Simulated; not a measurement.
Consider HgTe in the zinc blende structure (space group F-43m, No. 216; a = 6.651 Å).

(Cell as relaxed with PBE.)

Levels (PAW, earlier PAW set): PBE (420 eV, scalar-relativistic without spin-orbit coupling); r2SCAN (500 eV, spin-orbit coupling left out).

Each level relaxes its own structure.

| base | PBE | r2SCAN |
|---|---|---|
| volume per atom | 36.77 Å³ | 35.50 Å³ |
| lattice parameter a | 6.651 Å | 6.573 Å |
| band gap | zero | zero |

Modification: a hydrostatic pressure of 22.5 GPa.

```
quantity                 PBE      r2SCAN
-------------------  -------  ----------
band gap                zero  (withheld)
lattice parameter a  6.014 Å  (withheld)
```

What does r2SCAN give?


- band gap, r2SCAN: 0.23 eV
- lattice parameter a, r2SCAN: 5.991 Å

They disagree on the band gap; PBE's lattice parameter a lies 0.0224 Å above r2SCAN's (0.4 %). Neither level is exact; r2SCAN is the comparison here, not a measurement.

Spin-orbit coupling, missing from both levels, splits the top of the valence band strongly in HgTe and could close a gap as small as r2SCAN's. Load acts through the strain it causes; cell and atoms are relaxed under it. Whether these cells are dynamically stable was not tested. Real HgTe leaves the zinc blende structure well below 22.5 GPa; the denser phases were not computed, so the compressed cell is hypothetical. The final runs are not spin-polarised. The zero gap of uncompressed zinc blende HgTe is real: it is a semimetal with inverted bands.
